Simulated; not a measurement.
Subject: the energy of configuration A over configuration B. The value is E(A) − E(B). Both slabs hold a twin boundary: their upper two SiC bilayers follow the mirrored zinc-blende stacking, so only the 20 atoms below lie on the sites of the untwinned crystal.

Cell A: a slab of composition C17H4F2Si16 built on SiC (3C, zinc blende, F-43m) (111), with 20 atoms on that crystal's sites, 39 atoms, hexagonal cell of 6.19 Å (33.2 Å²), symmetry P3m1 within 0.02 Å, 12.0 Å thick under 15 Å of vacuum, in-plane vectors held at the crystal's; planes from bottom to top: H4 | C4 | Si4 | C4 | Si4 | Si4C4 | C | C3 | Si4 | CF | F, its two faces unlike (dipole correction applied); foreign atoms: four times H bound to 1 C at 1.11 Å; F bound to 1 C at 1.35 Å; F bound to 1 Si at 1.62 Å; spin state with PBE: run without spin, k-point mesh 4×4×1.
```
CELL_PARAMETERS angstrom
      6.19386     0.00000     0.00000
      3.09693     5.36404     0.00000
      0.00000     0.00000    26.88091
ATOMIC_POSITIONS crystal
  C  0.99859 0.99358 0.33818
  Si 0.16399 0.16139 0.36022
  C  0.99857 0.49461 0.33818
  Si 0.16491 0.66093 0.36091
  C  0.49823 0.99428 0.33845
  Si 0.66536 0.16139 0.36022
  C  0.49756 0.49461 0.33817
  Si 0.66535 0.66004 0.36022
  C  0.16326 0.16177 0.43060
  Si 0.33386 0.32302 0.45432
  C  0.16490 0.66095 0.43174
  Si 0.33386 0.82991 0.45432
  C  0.66572 0.16177 0.43060
  Si 0.83157 0.32761 0.45553
  C  0.66572 0.65930 0.43060
  Si 0.82697 0.82991 0.45432
  C  0.33497 0.32080 0.52463
  Si 0.16571 0.16054 0.55114
  C  0.33498 0.83103 0.52463
  Si 0.16489 0.66096 0.54157
  C  0.83156 0.32762 0.52764
  Si 0.66448 0.16055 0.55114
  C  0.82473 0.83103 0.52463
  Si 0.66449 0.66177 0.55114
  C  0.16558 0.16060 0.62498
  Si 0.01573 0.95929 0.64311
  C  0.16490 0.66094 0.60679
  Si 0.01573 0.51176 0.64311
  C  0.66457 0.16059 0.62498
  Si 0.49825 0.99425 0.64621
  C  0.66457 0.66161 0.62497
  Si 0.46326 0.51176 0.64311
  H  0.00009 0.99057 0.29704
  H  0.00008 0.49611 0.29704
  H  0.49823 0.99430 0.29730
  H  0.49456 0.49611 0.29704
  C  0.16493 0.66089 0.69230
  F  0.16492 0.66090 0.74254
  F  0.49831 0.99415 0.70654
```

Cell B: a slab of composition C17H4F2Si16 built on SiC (3C, zinc blende, F-43m) (111), with 20 atoms on that crystal's sites, 39 atoms, hexagonal cell of 6.19 Å (33.2 Å²), symmetry P3m1 within 0.02 Å, 12.0 Å thick under 16 Å of vacuum, in-plane vectors held at the crystal's; planes from bottom to top: H4 | C4 | Si4 | C4 | Si4 | C4 | Si4 | Si4C4 | CF | F, its two faces unlike (dipole correction applied); foreign atoms: four times H bound to 1 C at 1.11 Å; F bound to 1 Si at 1.63 Å; F bound to 1 C at 1.35 Å; spin state with PBE: run without spin, k-point mesh 4×4×1.
```
CELL_PARAMETERS angstrom
      6.19386     0.00000     0.00000
      3.09693     5.36404     0.00000
      0.00000     0.00000    27.66611
ATOMIC_POSITIONS crystal
  C  0.97740 0.99782 0.33101
  Si 0.14342 0.16505 0.35268
  C  0.97692 0.49805 0.33104
  Si 0.14341 0.66456 0.35268
  C  0.47668 0.99782 0.33101
  Si 0.64359 0.16472 0.35214
  C  0.47668 0.49853 0.33102
  Si 0.64392 0.66456 0.35268
  C  0.14326 0.16538 0.42124
  Si 0.31298 0.33004 0.44416
  C  0.14326 0.66441 0.42124
  Si 0.31025 0.83141 0.44380
  C  0.64358 0.16474 0.42040
  Si 0.80888 0.33004 0.44416
  C  0.64422 0.66441 0.42124
  Si 0.80888 0.83414 0.44416
  C  0.31407 0.32951 0.51304
  Si 0.14340 0.16510 0.53432
  C  0.31024 0.83142 0.51211
  Si 0.14340 0.66459 0.53433
  C  0.80832 0.32951 0.51305
  Si 0.64356 0.16477 0.53928
  C  0.80832 0.83526 0.51305
  Si 0.64391 0.66459 0.53433
  C  0.14146 0.16897 0.60142
  Si 0.00622 0.98341 0.62956
  C  0.14143 0.66261 0.60143
  Si 0.97694 0.49802 0.62228
  C  0.64356 0.16476 0.61697
  Si 0.46225 0.98341 0.62956
  C  0.64786 0.66260 0.60143
  Si 0.46225 0.52740 0.62955
  H  0.97964 0.99670 0.29104
  H  0.97692 0.49805 0.29106
  H  0.47556 0.99670 0.29104
  H  0.47556 0.50077 0.29104
  C  0.31022 0.83144 0.67539
  F  0.97702 0.49784 0.68132
  F  0.31018 0.83155 0.72422
```

All numbers come from an electronic-structure code, plane waves with PAW, the program's default PAW set, cutoff 420 eV, 500 eV for r2SCAN. The structures are at rest with PBE, within the held lattices; other levels are single points on them. HSE06 runs on coarser k-point meshes, mended by the PBE difference between the two meshes. Neutral cells; Fermi-Dirac smearing of at most 0.05 eV in the solids, energies taken to zero width. The lattices are those relaxed with PBE or held as stated, so at other levels the solids can be strained, which adds to the spread. Larger cells are relaxed from a start prepared with the learned potential CHGNet, on a coarser mesh till forces fall under 0.03 eV/Å, which some starts already meet. A dispersion term (D3(BJ), or D4 for r2SCAN) was computed beside these levels and is taken off wherever the name lacks it. Static lattices, no vibrational contributions. No structure search was made; lower ones may exist. No correction for cell size. Cell A has symmetry P3m1 within 0.02 Å and got no random move, so less symmetric positions, which may lie lower, weren't tried. Cell B has symmetry P3m1 within 0.02 Å and got no random move, so less symmetric positions, which may lie lower, weren't tried.

Q: Predict the value from HSE06.

A: 0.00 eV for A less B, too close to call.

Q: How does the value move with the functional?

A: 
```
Level   value (eV)  less HSE06
------  ----------  ----------
PBE           0.01        0.01
r2SCAN        0.04        0.04
```

The levels shown span only 0.04 eV, too little to tell them apart.
